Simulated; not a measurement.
Start of a relaxation of Ba(Ti,Pb)O3 alloy cell Ba2PbTiO6 (perovskite start), prepared with a machine-learned potential:

```yaml
crystal:
  lattice:
    - [4.15238, 4.15303, 0.00040]
    - [-4.15210, 4.15275, 0.00120]
    - [-0.00088, 0.00158, 8.77465]
  atoms:
    - { symbol: Ba, position: [0.99798, 0.00103, 0.99040] }
    - { symbol: Ba, position: [0.99863, 0.00042, 0.49045] }
    - { symbol: Ba, position: [0.49818, 0.50065, 0.99054] }
    - { symbol: Ba, position: [0.49797, 0.50094, 0.49082] }
    - { symbol: Ti, position: [0.49827, 0.00012, 0.22355] }
    - { symbol: Ti, position: [0.49860, 0.00138, 0.72372] }
    - { symbol: Pb, position: [0.99852, 0.50011, 0.24659] }
    - { symbol: Pb, position: [0.99851, 0.50091, 0.74660] }
    - { symbol: O, position: [0.49844, 0.99953, 0.02020] }
    - { symbol: O, position: [0.49791, 0.00293, 0.52039] }
    - { symbol: O, position: [0.99801, 0.50172, 0.99922] }
    - { symbol: O, position: [0.99934, 0.49686, 0.49924] }
    - { symbol: O, position: [0.26173, 0.76443, 0.25654] }
    - { symbol: O, position: [0.26236, 0.76532, 0.75564] }
    - { symbol: O, position: [0.73617, 0.23307, 0.25549] }
    - { symbol: O, position: [0.73380, 0.23607, 0.75758] }
    - { symbol: O, position: [0.26356, 0.23522, 0.25587] }
    - { symbol: O, position: [0.26253, 0.23625, 0.75761] }
    - { symbol: O, position: [0.73142, 0.76192, 0.25788] }
    - { symbol: O, position: [0.73331, 0.76458, 0.75501] }
```

All values below come from PBE (plane waves to 420 eV, PAW). No spin–orbit coupling; the runs are not spin-polarised. Its k-point mesh 5×5×4, Fermi–Dirac width 0.05 eV.

Held fixed: nothing of the cell; free forces relaxed under 0.03 eV/Å.

Problem. What does it relax into, and how much energy is released?

Solution. The energy falls by 0.051 eV, and the end has space group P1.

```yaml
crystal:
  lattice:
    - [4.13058, 4.13167, -0.00556]
    - [-4.13211, 4.13320, -0.00114]
    - [-0.00470, -0.00720, 8.73833]
  atoms:
    - { symbol: Ba, position: [0.99628, 0.00067, 0.99012] }
    - { symbol: Ba, position: [0.99572, 0.99857, 0.48997] }
    - { symbol: Ba, position: [0.49667, 0.49890, 0.98996] }
    - { symbol: Ba, position: [0.49761, 0.50093, 0.49017] }
    - { symbol: Ti, position: [0.49810, 0.99868, 0.22412] }
    - { symbol: Ti, position: [0.49714, 0.00147, 0.72411] }
    - { symbol: Pb, position: [0.99828, 0.50022, 0.24776] }
    - { symbol: Pb, position: [0.99798, 0.50016, 0.74775] }
    - { symbol: O, position: [0.50042, 0.98821, 0.02010] }
    - { symbol: O, position: [0.49448, 0.01216, 0.52009] }
    - { symbol: O, position: [0.99446, 0.51401, 0.99980] }
    - { symbol: O, position: [0.00180, 0.48579, 0.49981] }
    - { symbol: O, position: [0.24106, 0.78628, 0.26091] }
    - { symbol: O, position: [0.28575, 0.74100, 0.75127] }
    - { symbol: O, position: [0.75813, 0.21283, 0.25152] }
    - { symbol: O, position: [0.71243, 0.25818, 0.76111] }
    - { symbol: O, position: [0.28630, 0.26000, 0.24843] }
    - { symbol: O, position: [0.24107, 0.21468, 0.76393] }
    - { symbol: O, position: [0.71319, 0.74267, 0.26393] }
    - { symbol: O, position: [0.75834, 0.78805, 0.74845] }
```
